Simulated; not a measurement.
ZnSiP2, response to strain

The reference is ZnSiP2 in the chalcopyrite structure (space group I-42d, No. 122; a = 5.4185 Å, c = 10.5397 Å). Axes: x, y, z lie along a, b, c of the conventional cell.

Strains are applied to the cell and any free atomic positions relax.

Computed with PBE/PAW, no spin-orbit coupling.

Candidates:
(a) uniaxial strain ε_zz = +0.75 %
(b) uniaxial strain ε_zz = +3.00 %
(c) uniaxial strain ε_zz = +1.50 %

For the base:

```
Item        Value
--------  -------
Band gap  1.36 eV
```

Task: Order them by band gap, highest first.

Result: (b) uniaxial strain ε_zz = +3.00 % (1.49 eV), (c) uniaxial strain ε_zz = +1.50 % (1.46 eV), (a) uniaxial strain ε_zz = +0.75 % (1.43 eV)

No phonon test of stability was made.
